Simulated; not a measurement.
The slab is C(111) 1x1 surface, 12 top atoms, 3 bilayers, bottom bilayer H-capped and fixed, every top atom capped by H; cell 7.5 x 8.7 Å; about 5 Å thick over the host's atoms, 36 atoms held. These are PBE-D3(BJ) (plane waves to 420 eV, PAW) values and carry that method's errors. k mesh 2 x 1 x 1. The slab states were run without spin polarisation. Slab thickness, cell and mesh are as stated and are not converged limits. Energies are static: no zero-point or thermal part. Each state was relaxed from one prepared geometry.

One B2H6 a cell is brought to C(111):H. Relaxed result near the molecule:

| atom | x (Å) | y (Å) | z (Å) |
|---|---|---|---|
| H(15) | 1.250 | 2.171 | 7.817 |
| H(30) | 0.001 | 4.353 | 7.819 |
| H(46) | 2.515 | -0.003 | 7.819 |
| H(47) | 3.783 | 2.169 | 7.815 |
| H(62) | 2.515 | 4.364 | 7.816 |
| B(a0) | 2.256 | 3.700 | 10.618 |
| B(a1) | 2.989 | 2.107 | 10.609 |
| H(a2) | 2.704 | 2.945 | 9.632 |
| H(a3) | 2.546 | 2.865 | 11.599 |
| H(a4) | 1.067 | 3.794 | 10.520 |
| H(a5) | 2.957 | 4.667 | 10.707 |
| H(a6) | 2.286 | 1.143 | 10.508 |
| H(a7) | 4.179 | 2.011 | 10.695 |

Q: What is the adsorption energy against the free B2H6 and the slab before, and how much of it is dispersion?

A: -0.21 eV (negative: bound); the D3 term gives -0.24 eV of it. Its closest contacts to the rest of the cell: H(a2)...H(47) 2.25 Å, H(a2)...H(62) 2.31 Å, H(a2)...H(15) 2.45 Å.
